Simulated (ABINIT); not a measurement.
Several settings converged on Be (P-3m1, 2 atoms in the cell)

```xyz
2
Lattice="1.1393 -1.9733 0.0000 1.1393 1.9733 0.0000 0.0000 0.0000 3.5621" Properties=species:S:1:pos:R:3 pbc="T T T"
Be     1.1393     0.6578     0.9405
Be     1.1393    -0.6578     2.6716
```

Base method: PBE, PAW (JTH v2.0 PBE PAW) (plane waves; ABINIT).

Base settings: pseudos = [Be.GGA_PBE-JTH.xml]; ecut = 20 Ha; pawecutdg = 40 Ha; pawxcdev = 0; occopt = 3; tsmear = 0.00367493 Ha; ngkpt = 8 8 4; nshiftk = 1; shiftk = 0 0 0; potentials = JTH v2.0 PBE PAW.

The count of work is k-points × plane waves × bands × iterations; it is no time. Core times come from one kind of shared machine, to one figure; runs under 30 s give none.

**Shifted k-point meshes**

In this ladder: shiftk = 0.5 0.5 0.5.

Only quantities that move along the ladder and can be compared are tabulated.

| ngkpt | free energy less the last step's (meV/atom) | pressure (GPa) | largest difference of a force vector from the last step's (eV/Å) | count of work / last |
|---|---|---|---|---|
| 3 3 2 | -173.65 | -4.07 | 0.158 | 0.014 |
| 4 4 3 | -47.97 | -1.67 | 0.185 | 0.040 |
| 6 6 3 | -44.68 | -1.68 | 0.047 | 0.089 |
| 7 7 4 | -14.08 | -1.42 | 0.042 | 0.14 |
| 13 13 7 | 0.00 | -1.36 | 0.000 | 1.0 |

Coarsest ngkpt that holds the forces within 0.02 eV/Å: not settled: the last two steps still differ by 0.042 eV/Å, over half the tolerance, so the ladder does not show it.

Coarsest ngkpt that holds the free energy within 5 meV/atom: not settled: the last two steps still differ by 14 meV/atom, over half the tolerance, so the ladder does not show it.

Coarsest ngkpt that holds the pressure within 1 GPa of the last step, with all finer ones: 4 4 3, at 0.040 of the last step's count of work; the step before is off by 2.7 GPa.

Two neighbours can agree and both be off: 4 4 3 and 6 6 3 differ by 0.01 GPa in the pressure, yet lie about 0.32 GPa from the last step.

**The k-point mesh at a smearing width of 0.3 eV**

In this ladder: tsmear = 0.0110248 Ha.

Only quantities that move along the ladder and can be compared are tabulated.

| ngkpt | free energy less the last step's (meV/atom) | pressure (GPa) | largest difference of a force vector from the last step's (eV/Å) | count of work / last | core time / last (rough) |
|---|---|---|---|---|---|
| 6 6 3 | 43.85 | -0.75 | 0.002 | 0.070 | – |
| 8 8 5 | 2.44 | -1.05 | 0.008 | 0.18 | 0.2 |
| 12 12 7 | -1.99 | -1.18 | 0.001 | 0.64 | 0.9 |
| 15 15 8 | 0.00 | -1.13 | 0.000 | 1.0 | 1 |

Coarsest ngkpt that holds the forces within 0.005 eV/Å of the last step, with all finer ones: 12 12 7; the step before is off by 0.008 eV/Å.

Coarsest ngkpt that holds the free energy within 5 meV/atom of the last step, with all finer ones: 8 8 5, at 0.18 of the last step's count of work and about 0.2 of the last step's time; the step before is off by 44 meV/atom.

Coarsest ngkpt that holds the pressure within 0.2 GPa of the last step, with all finer ones: 8 8 5, at 0.18 of the last step's count of work and about 0.2 of the last step's time; the step before is off by 0.37 GPa.

On the base run: the starting cell has typed, rounded lattice constants, without a prior relaxation at this level. Its lattice was rescaled by up to half a per cent. One atom was moved a little off its site on purpose. Without a gap this mesh is coarse (it stands for a supercell whose shortest vector is 14 Å).
